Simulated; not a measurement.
The parent structure is LaNbO$_{4}$ (space group I4_1/a, No. 88; a = 5.3699 Å, c = 11.4984 Å). Axes: x, y, z lie along a, b, c of the conventional cell.

Structures relaxed with plane-wave PAW DFT at the PBEsol level (unnamed code 420 eV), without spin-orbit coupling.

Base:

Simulated powder pattern, Cu Kα1, λ = 1.54056 Å (kinematic, ideal powder, no thermal factors, no anomalous dispersion; the 8 strongest lines at most, above 2 %, up to 2θ = 90°):

| 2θ (°) | I/Imax (%) | hkl |
|---|---|---|
| 28.14 | 100 | (112) |
| 31.09 | 13 | (004) |
| 33.34 | 19 | (200) |
| 46.23 | 31 | (204) |
| 47.87 | 14 | (220) |
| 53.52 | 16 | (116) |
| 56.46 | 27 | (132) |
| 74.61 | 12 | (316) |

Now apply this change: biaxial strain −1.03 %, plane normal [001], relaxed out of plane (Cartesian); in-plane vectors clamped, the third vector and the atoms free.

After the change:

Simulated powder pattern, Cu Kα1, λ = 1.54056 Å (kinematic, ideal powder, no thermal factors, no anomalous dispersion; the 8 strongest lines at most, above 2 %, up to 2θ = 90°):

| 2θ (°) | d (Å) | I/Imax (%) | hkl |
|---|---|---|---|
| 28.27 | 3.154 | 100 | (112) |
| 30.79 | 2.901 | 14 | (004) |
| 33.70 | 2.657 | 19 | (200) |
| 46.29 | 1.960 | 31 | (204) |
| 48.40 | 1.879 | 14 | (220) |
| 53.22 | 1.720 | 16 | (116) |
| 57.00 | 1.614 | 27 | (132) |
| 74.77 | 1.269 | 12 | (316) |

The indices refer to the base's conventional cell; one index is shown for lines that coincide.

No phonon test of stability was made.
